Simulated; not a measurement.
**Point defects in NaBr**

Start from a 16-atom supercell of NaBr in the rock salt structure (space group Fm-3m, No. 225; a = 6.0360 Å) at its relaxed geometry.

One neutral defect a cell, atoms relaxed at fixed cell.

The values are results of PBE (PAW, no spin-orbit coupling), not measurements.

```json
[
 {"case": "perfect supercell", "largest displacement of a host atom from its site in the perfect cell": "–", "pressure": "0.0 GPa"},
 {"case": "Na vacancy", "largest displacement of a host atom from its site in the perfect cell": "0.05 Å", "pressure": "-0.1 GPa"},
 {"case": "H interstitial (started 2.13 Å from the nearest host atom)", "largest displacement of a host atom from its site in the perfect cell": "[?]", "pressure": "[?]"},
 {"case": "Br vacancy, symmetric start", "largest displacement of a host atom from its site in the perfect cell": "0.00 Å", "pressure": "0.0 GPa"},
 {"case": "K on a Na site, symmetric start", "largest displacement of a host atom from its site in the perfect cell": "0.11 Å", "pressure": "1.0 GPa"},
 {"case": "Na interstitial (started 2.13 Å from the nearest host atom)", "largest displacement of a host atom from its site in the perfect cell": "0.34 Å", "pressure": "2.8 GPa"}
]
```

Question: What belongs in the blanks?

Answer: 
- H interstitial (started 2.13 Å from the nearest host atom), largest displacement of a host atom from its site in the perfect cell: 0.09 Å
- H interstitial (started 2.13 Å from the nearest host atom), pressure: 0.3 GPa

The magnetic state is the one reached from the starting moments; the real material's order can differ, and small cells can't hold many antiferromagnetic ones. In so small a cell the defect repeats every few ångströms: this is an ordered compound, not a dilute defect. A case with no gap was solved on a k-mesh chosen for an insulator, which is coarse for it. Defects with a symmetric start kept the site's symmetry and may sit on a saddle; the others started slightly shaken. Seeded moments were not kept for K on a Na site and Na interstitial (started 2.13 Å from the nearest host atom).
